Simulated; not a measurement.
Take GaN in the zinc blende structure (space group F-43m, No. 216; a = 4.5485 Å) as the base. Axes: x, y, z lie along the cube axes.

Modification: a pure shear with ε_xz = ε_zx = -0.0302; the atoms relax in the strained cell.

Levels (PAW): PBE (420 eV, scalar-relativistic without spin-orbit coupling); PBE+SOC (420 eV, with spin-orbit coupling).

The geometry is relaxed with PBE.

| Property | Result |
|---|---|
| PBE width of the top valence band | 3.70 eV |
| PBE valence-band top at Γ | 0.00, -0.22, -0.37 eV |
| PBE gap character | direct at Γ |
| PBE band gap | 1.28 eV |

With PBE+SOC at the same geometry, the width of the top valence band drops by 0.03 eV, from 3.70 eV to 3.67 eV; the valence-band top at Γ (three highest Kramers pairs, from the VBM) remains 0.00, -0.22, -0.37 eV; the gap character remains direct at Γ; the band gap is still 1.28 eV.

Single points use the geometry relaxed with PBE. Differences between runs with and without spin-orbit coupling are approximate. Stability against distortions was not tested. This is not the structure that GaN has at room temperature and ambient pressure. k-point labels follow each cell's own Brillouin zone.
